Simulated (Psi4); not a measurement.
Psi4 1.11, B3LYP/def2-svpd, scf_type pk: Mo(O)(S)(Me)(SH) ([CH3][Mo](=[O])(=[S])[SH]), 9 atoms. The geometry is a generated start, not checked to be a minimum at this level.

* **task**: energy
* **method**: b3lyp
* **basis**: def2-svpd
* **memory**: 7 GB
* **e_convergence**: 1e-08
* **d_convergence**: 1e-07
* **guess**: auto, which took SAD (default)
* **diis_max_vecs**: 10 (default)
* **scf_initial_accelerator**: adiis (default)
* **dft_radial_points**: 75 (default)
* **dft_spherical_points**: 302 (default)
* **effective core potentials**: those of the basis set, past Kr
* **basis functions**: 163
* **grid points**: 194433

```xyz
9

Mo     0.4033    -0.6225     0.5097
O      1.6184    -1.3022    -0.3549
S      0.7784    -0.0115     2.5271
C      0.1115     1.2622    -0.4567
H     -0.8423     1.6929    -0.1021
H      0.0524     1.1779    -1.5505
H      0.8886     2.0064    -0.2447
S     -1.6212    -1.7229     0.3756
H     -1.3890    -2.4804    -0.7036
```

The reference run uses exact four-centre integrals (scf_type = pk). One run each, on a shared machine, so no times are given.

Settings tried, all else as in the reference:
- scf_type = cd, cholesky_tolerance = 0.0001 (default)
- scf_type = mem_df
- scf_type = dfdirj+cosx, cosx_radial_points_final = 75, cosx_spherical_points_final = 302
- scf_type = cd, cholesky_tolerance = 0.01
- scf_type = cd, cholesky_tolerance = 1e-05
- scf_type = cd, cholesky_tolerance = 1e-06
- scf_type = dfdirj+cosx
- scf_type = cd, cholesky_tolerance = 0.001
- scf_type = dfdirj+cosx, cosx_radial_points_final = 25, cosx_spherical_points_final = 50
- scf_type = dfdirj+link
- scf_type = dfdirj+cosx, cosx_radial_points_final = 50, cosx_spherical_points_final = 194
- scf_type = dfdirj+snlink

**Question.** Which of these stay within 0.10 meV/atom in energy of the reference run?

**Answer.** Within it: scf_type = cd, cholesky_tolerance = 1e-06. Outside: scf_type = mem_df; scf_type = cd, cholesky_tolerance = 1e-05; scf_type = dfdirj+cosx, cosx_radial_points_final = 50, cosx_spherical_points_final = 194; scf_type = dfdirj+cosx, cosx_radial_points_final = 75, cosx_spherical_points_final = 302; scf_type = dfdirj+snlink; scf_type = dfdirj+link; scf_type = dfdirj+cosx; scf_type = cd, cholesky_tolerance = 0.0001 (default); scf_type = cd, cholesky_tolerance = 0.001; scf_type = dfdirj+cosx, cosx_radial_points_final = 25, cosx_spherical_points_final = 50; scf_type = cd, cholesky_tolerance = 0.01.

| setting | energy against the reference |
|---|---|
| scf_type = cd, cholesky_tolerance = 1e-06 | −0.0051 meV/atom |
| scf_type = mem_df | −0.16 meV/atom |
| scf_type = cd, cholesky_tolerance = 1e-05 | −0.17 meV/atom |
| scf_type = dfdirj+cosx, cosx_radial_points_final = 50, cosx_spherical_points_final = 194 | −0.23 meV/atom |
| scf_type = dfdirj+cosx, cosx_radial_points_final = 75, cosx_spherical_points_final = 302 | −0.26 meV/atom |
| scf_type = dfdirj+snlink | −0.29 meV/atom |
| scf_type = dfdirj+link | −0.29 meV/atom |
| scf_type = dfdirj+cosx | −0.47 meV/atom |
| scf_type = cd, cholesky_tolerance = 0.0001 (default) | −0.54 meV/atom |
| scf_type = cd, cholesky_tolerance = 0.001 | +0.90 meV/atom |
| scf_type = dfdirj+cosx, cosx_radial_points_final = 25, cosx_spherical_points_final = 50 | +10 meV/atom |
| scf_type = cd, cholesky_tolerance = 0.01 | −12 meV/atom |

Total energies are compared; such shifts often cancel in part in energy differences. The DFDIRJ builders fit J, which adds its shift to that of exchange. Psi4 runs the final COSX grid once, on the density of the start grid. No test of the SCF solution's stability was run. Also tried and not ranked: scf_type = direct (same energy as a listed run). The tolerance is a choice made for this comparison.
